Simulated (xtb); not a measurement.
xtb 6.7.1, GFN1-xTB: Al(Cl)(F)(NHtBu) (CC(C)(C)[NH][Al]([F])[Cl]), 18 atoms. The geometry is a generated start, not checked to be a minimum at this level.

| Property | Result |
|---|---|
| method | GFN1-xTB |
| --acc | 1 (default) |
| --etemp (K) | 300 (default) |
| detailed input (--input) | none: ANC optimiser, Lindh (1995) Hessian, microcycle=20, maxdispl=1.0, hlow=0.01 (default) |
| basis functions | 64 |
| valence electrons | 48 |

```xyz
18

Al    -0.6337     2.3402     0.8749
Cl     1.1098     3.3347     1.1644
F     -2.0376     3.1523     1.2273
N     -0.9156     0.6913     0.2881
C     -0.0065    -0.3729    -0.1319
C      0.7327     0.0516    -1.4060
C      1.0066    -0.6172     0.9871
C     -0.8170    -1.6444    -0.3948
H     -1.8849     0.4599     0.1207
H      1.2836     0.9697    -1.2100
H      1.4283    -0.7203    -1.7256
H      0.0229     0.2403    -2.2091
H      1.7551    -1.3430     0.6836
H      0.5019    -0.9800     1.8800
H      1.5021     0.3201     1.2306
H     -0.1552    -2.4710    -0.6484
H     -1.3859    -1.9191     0.4912
H     -1.5064    -1.4921    -1.2223
```

The structure is relaxed from this start with --opt LEVEL for the levels crude, sloppy, loose, lax, normal, tight, vtight, extreme, once each. Up to the end of the extreme run atoms move by at most 0.82 Å along an axis.

Problem. Which level is enough to come within 20 meV of the tightest end point?

Solution. sloppy: 10 cycles against 50, ending 15 meV above.

```csv
level,cycles,energy above the extreme run (meV),gradient norm (eV/Å)
crude,3,81,0.33
sloppy,10,15,0.20
loose,17,4.0,0.13
lax,22,0.59,0.11
normal,24,0.27,0.040
tight,29,0.10,0.0064
vtight,43,0.011,0.0014
extreme,50,—,0.00078
```
